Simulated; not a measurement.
# Mg, response to strain

The reference is Mg in the hcp (Mg type) structure (space group P6_3/mmc, No. 194; a = 3.195 Å, c = 5.197 Å; relaxed with 0.1 eV smearing). Axes: x lies along a and z along c of the hexagonal cell.

Strains are applied to the cell and any free atomic positions relax.

All numbers come from plane-wave PAW DFT at the PBE level (unnamed code 420 eV), without spin-orbit coupling.

Notes on the quantities. energy relative to the base: free energy F.

| uniaxial strain ε_xx (%) | energy relative to the base (meV/atom) |
|---|---|
| -3 | 4.6 |
| -2.5 | ? |
| -2 | 2.0 |
| -1.5 | 1.1 |
| -1 | 0.5 |
| -0.5 | 0.1 |
| 0 | 0.0 |

Problem. Fit ΔE = Aε² + Bε³ (ε in %) to the rows shown and predict the withheld row.

Solution. Least squares on the printed values gives A = 0.475 and B = -0.012 meV/atom (largest residual 0.0 meV/atom); this predicts 3.2 meV/atom, and the run gives 3.1 meV/atom, in agreement.

No phonon test of stability was made.
